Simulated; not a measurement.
Structure of amorphous Ge12Sb12Te28C4 (periodic cell): The frame is taken from the quench, at a set temperature of 495 K, run with the CHGNet potential and a short-range wall. The volume is set by the preparation, not predicted. It is a model cell: composition and starting density were chosen by hand, and all elements were melted together. Levels lie close to the Fermi energy in this frame, and no moments were tried. The stretch lasted under a few ps.

```xyz
56
Lattice="12.0809 0.0000 0.0000 0.0000 12.0809 0.0000 0.0000 0.0000 12.0809" Properties=species:S:1:pos:R:3 pbc="T T T"
Ge    11.2526     9.2290     3.0024
Ge     8.4554     6.1345     0.4931
Ge     4.2776     3.5191     9.0001
Ge    10.5255     2.5315    11.3650
Ge     2.6874     4.9586    10.3682
Ge     5.7877     5.8718    10.8174
Ge     0.0113     4.2688     8.4610
Ge     1.1224    11.3364     4.1987
Ge     4.7204     1.2475     0.2789
Ge     1.1296     8.4997     6.5157
Ge     7.0831     3.7660     5.8846
Ge    11.6050     5.7822     1.9967
Sb    11.4478     2.5468     4.6256
Sb     3.2550     1.7784     3.1046
Sb     2.4761     4.8591     5.7756
Sb     1.6492    10.6076     0.8395
Sb     2.6344    11.7450     9.3239
Sb     4.7447     8.8389     8.5335
Sb     7.9882     9.4408     1.2989
Sb     5.8229     7.2809     3.3117
Sb    10.1582    11.6999     1.7072
Sb     6.9536    11.1009     9.0709
Sb    10.6695    11.3361     7.6398
Sb     2.8224     1.8039     6.0688
Te     9.2417     0.8357     5.5742
Te     6.2357     8.0176     6.3465
Te     0.7450     3.2212     1.9441
Te     9.1076     0.5924    10.1756
Te     9.5926     2.7322     1.8237
Te     0.2249    10.2975     9.7795
Te     3.4496    10.9961     3.0190
Te     8.9703     4.5638     7.7101
Te     6.9126     0.4717     1.1874
Te     6.3994     3.2793    10.9125
Te     7.0276    10.9453     6.1913
Te     0.1581     4.9527    11.1088
Te     5.0683     1.1599     8.0407
Te    11.8635     5.3402     5.6990
Te     8.0752     6.8386     9.9543
Te     0.4484     1.6034     8.0877
Te     1.9139     7.6064     1.2723
Te    10.5155     9.1055     5.8871
Te    10.1723     8.1295     0.1839
Te     3.0322    10.4872     6.6151
Te     3.8396     5.1136     0.5589
Te     2.1690     1.2679    11.3951
Te     5.2514     5.4343     7.4154
Te     5.9768     4.4499     3.4444
Te     8.6698     6.7257     3.2818
Te     2.3766     7.0395     8.9143
Te     3.0679     7.0163     4.0417
Te     5.1203    10.0332    11.2547
C      1.3491     1.1627     4.3316
C      0.0733    11.0544     2.3869
C      9.4717     9.9186     2.5610
C     11.7399     7.6783     2.0388
```

Computed with PBE-D3(BJ), scalar-relativistic without spin-orbit coupling, PAW (unnamed code default set, large-core Te) (plane waves to 420 eV). Sampling: one k-point at (1/4, 1/4, 1/4); Fermi-Dirac width 0.05 eV; no spin polarisation. One k-point is coarse where levels lie close to the Fermi energy, as here: forces can move by some tenths of an eV/Å on a denser mesh.

**Question.** What static pressure (without the ions' kinetic part) does the frame have on this sampling and cutoff?

**Answer.** 0.81 GPa

**Question.** Predict the force on each atom.

**Answer.** 
```
atom     Fx     Fy     Fz
----  -----  -----  -----
Ge1   -0.62   1.47   0.88
Ge2    0.15  -1.08   0.62
Ge3    0.27  -0.38   0.48
Ge4    0.28   0.05   0.08
Ge5    0.01  -0.44   0.08
Ge6   -0.61   0.28  -0.39
Ge7   -0.55   0.38  -0.83
Ge8   -0.98  -0.39  -0.07
Ge9   -0.44   0.83   0.06
Ge10  -0.03  -0.31  -0.08
Ge11  -0.18  -0.36   0.61
Ge12  -1.35  -0.88   0.40
Sb13   1.13  -0.66  -0.47
Sb14  -0.25   0.57  -0.14
Sb15   1.01  -0.48   0.30
Sb16  -0.47   0.23  -0.12
Sb17   0.08  -1.02  -0.83
Sb18  -0.74   0.56   0.55
Sb19  -2.11  -0.51  -0.49
Sb20   0.26   0.16  -0.12
Sb21   0.63   0.81   0.00
Sb22  -0.23  -0.22   0.00
Sb23  -0.47   0.68   0.27
Sb24  -0.92   0.07  -1.03
Te25  -0.32   0.18  -0.29
Te26   1.00  -0.08  -1.23
Te27   0.79  -0.38   0.15
Te28   0.33  -0.23  -0.11
Te29  -0.51   0.08   0.05
Te30   0.19  -0.81   0.58
Te31   1.45  -0.64  -0.31
Te32   0.35   0.25   0.40
Te33   1.41  -0.59   0.67
Te34  -0.30  -0.56  -0.38
Te35   0.19   0.08  -0.57
Te36  -0.72   0.25   0.61
Te37   0.91  -0.48   0.03
Te38  -0.75   0.44  -0.16
Te39   0.78   0.43  -1.08
Te40   0.25  -0.05  -0.19
Te41  -0.81   0.23   0.01
Te42   0.52  -0.71  -0.78
Te43   1.24  -0.66  -1.46
Te44  -0.06  -0.18  -0.35
Te45  -0.08  -0.01   1.40
Te46  -1.06   1.33   1.42
Te47   0.38  -0.54  -0.44
Te48   0.23   0.17  -0.16
Te49   0.59  -0.24   0.51
Te50  -0.29   0.62  -0.35
Te51  -1.21   0.29   0.17
Te52  -0.85   0.31   0.23
C53    0.06   1.80   0.95
C54    0.23  -1.14   0.74
C55    1.04   0.92   1.17
C56    1.15   0.57  -0.99
```
(forces in eV/Å)
